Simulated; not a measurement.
# InCuS2, response to strain

The parent structure is InCuS$_{2}$ in the chalcopyrite structure (space group I-42d, No. 122; a = 5.5770 Å, c = 11.2344 Å). Axes: x, y, z lie along a, b, c of the conventional cell.

Strains are applied to the cell and any free atomic positions relax; under stress the whole cell relaxes.

Levels (PAW): PBE (420 eV, scalar-relativistic without spin-orbit coupling); r2SCAN (500 eV, no SOC).

The base cell above is that of PBE; each level relaxes its own structures.

```tsv
case	band gap, PBE	band gap, r2SCAN
isotropic strain −4.40 %	0.32 eV	…
strain tensor (xx, yy, zz, yz, xz, xy) = (−0.03, −0.65, −0.86, +1.40, +0.00, +0.28) %	zero	0.37 eV
tensor shear ε_yz = −3.24 %	zero	…
uniaxial stress, 5 GPa tension along z	zero	0.16 eV
```

Problem. What belongs in the blanks?

Solution. 
- isotropic strain −4.40 %, band gap, r2SCAN: 0.79 eV
- tensor shear ε_yz = −3.24 %, band gap, r2SCAN: 0.26 eV

PBE lies below r2SCAN in every row, by 0.16 eV to 0.47 eV. Near ties aside, they put the cases in the same order.

A case with no gap was solved on a k-mesh chosen for an insulator, which is coarse for it. Stability under load was not tested beyond the relaxation. The final runs are not spin-polarised. Gaps under 0.05 eV, about the width of the smearing, are given as zero. The zero or small gap of InCuS2, InCuS2 under tensor shear ε_yz = −3.24 % and InCuS2 under uniaxial stress, 5 GPa tension along z can change with the level of theory.
